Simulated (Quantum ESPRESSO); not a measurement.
## σyy against uniaxial strain in bcc W (space group 229): C12 (Quantum ESPRESSO, PBE)

```yaml
crystal:
  lattice:
    - [-1.56830, 1.59218, 1.59218]
    - [1.56830, -1.59218, 1.59218]
    - [1.56830, 1.59218, -1.59218]
  atoms:
    - { symbol: W, position: [0.00000, 0.00000, 0.00000] }
```

Method: PBE, GBRV 1.5 ultrasoft (PBE) pseudopotentials (plane waves; Quantum ESPRESSO 7.5). Settings: ecutwfc = 52 Ry; ecutrho = 416 Ry; occupations = smearing; smearing = fd; degauss = 0.0036749 Ry; potentials = {W: w_pbe_v1.2.uspp.F.UPF}; K_POINTS = automatic 38 38 38 0 0 0; conv_thr = 1e-10 Ry; mixing_beta = 0.7. The cell above is the first row's. The rows stretch one cube axis (x) by the strain ε and hold the other two. Stress is positive in tension. In all rows the k mesh is held.

```
ε (%)  σyy (GPa)
-----  ---------
-1.5           ?
-1.0       -1.74
-0.5       -0.71
0.0         0.30
0.5         1.28
1.0         2.23
1.5         3.16
2.0         4.06
```

Using a parabola, estimate the missing σyy at ε = -1.5 from the other rows, showing the fit.

Least squares gives σyy = 0.299 + 1.9864·ε - 0.0529·ε². Residuals (row less fit): 0.000, -0.003, 0.001, 0.001, -0.002, 0.000, 0.000; standard error 0.002 (degrees of freedom: 4). The slope at ε = 0, 1.9864 GPa per cent, gives C12 ≈ 100 × 1.9864 = 199 GPa, for the static lattice. At the withheld row, σyy = 0.299 + 1.9864 × (-1.5) - 0.0529 × (-1.5)² = -2.800 GPa. The calculation gives -2.79 GPa, 0.010 GPa above the prediction (0.1 % of the range of σyy in the table). The row lies outside the fitted rows, so this is an extrapolation.

Carrying the step between the two nearest rows on in a straight line would have given -2.77, off by 0.02; series whose last step already gives the withheld value aren't shown. The reference cell has the volume at which an earlier scan in this program and functional put its minimum by a fit. The unstrained cell stands at a pressure of -0.30 GPa, and the constants belong to that pressure. Spin polarisation is off. Spin-orbit coupling is off. Without a gap such slopes are sensitive to mesh and smearing. Cutoffs and mesh are single choices, not tested for convergence of this quantity. Series with a scatter that would blur these digits, or in which a gap closes, are not shown. Strain series were run only where this level's volume lies within 10 % of a first guess from the measured size.
